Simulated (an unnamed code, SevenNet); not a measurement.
Ca2ZnN2 (I4/mmm, No. 139): properties by level of theory

```
level (code)           equilibrium lattice constant a (Å)  c axis length (Å)
---------------------  ----------------------------------  -----------------
SevenNet-0                                            [?]                [?]
PBE-D4 (unnamed code)                                     3.558                [?]
r²SCAN+rVV10 (unnamed code)                               3.557             12.478
```

Question: What belongs in the gaps?

Answer: 
- SevenNet-0, equilibrium lattice constant a (Å): 3.607
- SevenNet-0, c axis length (Å): 12.581
- PBE-D4 (unnamed code), c axis length (Å): 12.513

The unnamed code's density-functional and Hartree–Fock values are scalar-relativistic unless marked +SOC, with PAW data made under PBE.

The computed numbers hold no vibrational or temperature effects.
